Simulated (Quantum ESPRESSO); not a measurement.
## Sensitivity of a calculation on Co3SbO8 (R-3m, 12 atoms in the cell) to its settings

```
CELL_PARAMETERS angstrom
      2.92503     1.68877     4.77615
     -2.92503     1.68877     4.77615
      0.00000    -3.37753     4.77615
ATOMIC_POSITIONS crystal
  Co 0.00000 0.50000 0.50000
  Co 0.50000 0.00000 0.50000
  Co 0.50000 0.50000 0.00000
  Sb 0.00000 0.00000 0.00000
  O  0.24306 0.71932 0.24306
  O  0.75694 0.28068 0.75694
  O  0.24306 0.24306 0.71932
  O  0.75694 0.75694 0.28068
  O  0.71932 0.24306 0.24306
  O  0.28068 0.75694 0.75694
  O  0.72826 0.72826 0.72826
  O  0.27174 0.27174 0.27174
```
Moments meant for the start (each program seeds them in its own way; μB, in the order of the atoms Co Co Co Sb O O O O O O O O): 3.0 3.0 3.0 0.0 0.0 0.0 0.0 0.0 0.0 0.0 0.0 0.0.

Base run A: PBEsol, PSlibrary PAW (PBE) pseudopotentials (Quantum ESPRESSO 7.5), self-consistent single point.

Its settings: ecutwfc = 55 Ry; ecutrho = 330 Ry; occupations = smearing; smearing = methfessel-paxton; degauss = 0.0073499 Ry; nspin = 2; input_dft = pbesol; K_POINTS = automatic 5 5 5 0 0 0; conv_thr = 1e-11 Ry; mixing_beta = 0.3.

The starting cell comes from a database of computed structures (which also holds hypothetical and non-ambient phases and stackings), without a prior relaxation at this level. The moments shrank to a small part of their start, a low-spin state that need not be the lowest. In the base run, with a pressure of about -6 GPa the cell is away from its equilibrium volume at this level.

ΔF is the free energy per atom less that of run A. A dash stands where there is no value to compare (another energy zero or no entropy term, no result, no spin, no clean gap, or a mesh too coarse for one). Run D is an exception: its energy has the same zero as that of A and is merely not given here. Absolute energies have different zeros for different potentials, functionals, Hubbard and dispersion terms and are not compared across them.

Run A gave: pressure (GPa) -6.33; largest force (eV/Å) 0.586; size of the net moment (μB/atom) 0.17; k-points 19.

Runs:
- B: nbnd: default (48) → 40. The 80 electrons then fill every band in both spin channels, which forces the net moment to zero and leaves no empty states for the smearing: too few bands for this metallic magnetic state, so B's shifts are an artefact.
- C: smearing: methfessel-paxton → fermi-dirac; degauss: 0.0073499 Ry → 0.0036749 Ry
- D: opposed starting moments (3 3 -3 0 0 0 0 0 0 0 0 0 μB)
- E: HUBBARD: default → ortho-atomic; U Co-3d 2 eV [PBEsol+U]

Task: What does run D change against A?

Result: The pressure moves little (-6.33 to -6.29 GPa), the largest force goes from 0.586 to 0.609 eV/Å and the size of the net moment goes from 0.17 to 0.04 μB/atom.

Task: What does run C change against A?

Result: The free energy falls by 2.8 meV/atom, the pressure moves little (-6.33 to -6.32 GPa), the largest force goes from 0.586 to 0.575 eV/Å and the size of the net moment stays at 0.17 μB/atom.

Task: What does run E change against A?

Result: The pressure goes from -6.33 to -6.11 GPa, the largest force goes from 0.586 to 0.504 eV/Å and the size of the net moment stays at 0.17 μB/atom.

| run | ΔF (meV/atom) | pressure (GPa) | largest force (eV/Å) | size of the net moment (μB/atom) | k-points |
|---|---|---|---|---|---|
| A | 0.00 | -6.33 | 0.586 | 0.17 | 19 |
| B | 12.5 | -6.82 | 0.794 | 0.00 | 19 |
| C | -2.8 | -6.32 | 0.575 | 0.17 | 19 |
| D | – | -6.29 | 0.609 | 0.04 | 39 |
| E | – | -6.11 | 0.504 | 0.17 | 19 |
